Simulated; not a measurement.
Crystal: SiC (P6_3mc, wurtzite, 4 atoms a cell, 10.3 Å³ an atom); planes in its conventional cell.

Computed with r2SCAN (plane waves, PAW).

The gap is the functional's own. No spin-orbit coupling. κ is the slowest decay along the plane's normal, the smallest over a mesh of wavevectors in the plane: 12 × 12 for (001), 10 × 6 for (100), 6 × 6 for (110) and (111). These meshes are coarse, so small differences between planes may not be converged. Mid-gap values are interpolated on the energy grid.

| plane | area of the cell (Å²) | mid-gap κ (1/Å) | largest κ in the gap (1/Å) |
|---|---|---|---|
| (001) | 8.2 | 0.24 | 0.25 |
| (100) | 15.5 | ? | ? |
| (110) | 26.9 | ? | 0.24 |
| (111) | 28.1 | 0.24 | 0.25 |

Question: The slowest decay depends on the direction. Supply the withheld values.

Answer: 
- (100), mid-gap κ (1/Å): 0.26
- (100), largest κ in the gap (1/Å): 0.27
- (110), mid-gap κ (1/Å): 0.23
